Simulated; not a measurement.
# ZnSiP2: response to strain

Start from ZnSiP2 in the chalcopyrite structure (space group I-42d, No. 122; a = 5.4185 Å, c = 10.5397 Å). Axes: x, y, z lie along a, b, c of the conventional cell.

Strains are applied to the cell and any free atomic positions relax.

Calculations: unnamed code, PBE, PAW, cutoff 420 eV, no SOC.

Notes on the quantities. energy relative to the base: free energy F.

| uniaxial strain ε_xx (%) | energy relative to the base (meV/atom) |
|---|---|
| 0 | 0.0 |
| 0.75 | ? |
| 1.5 | 1.8 |
| 2.25 | 4.0 |
| 3 | 7.1 |

**Question.** Fit ΔE = Aε² + Bε³ (ε in %) to the rows shown and predict the withheld row.

**Answer.** Least squares on the printed values gives A = 0.802 and B = -0.0045 meV/atom (largest residual 0.0 meV/atom); this predicts 0.4 meV/atom, and the run gives 0.5 meV/atom, in agreement.

No phonon test of stability was made.
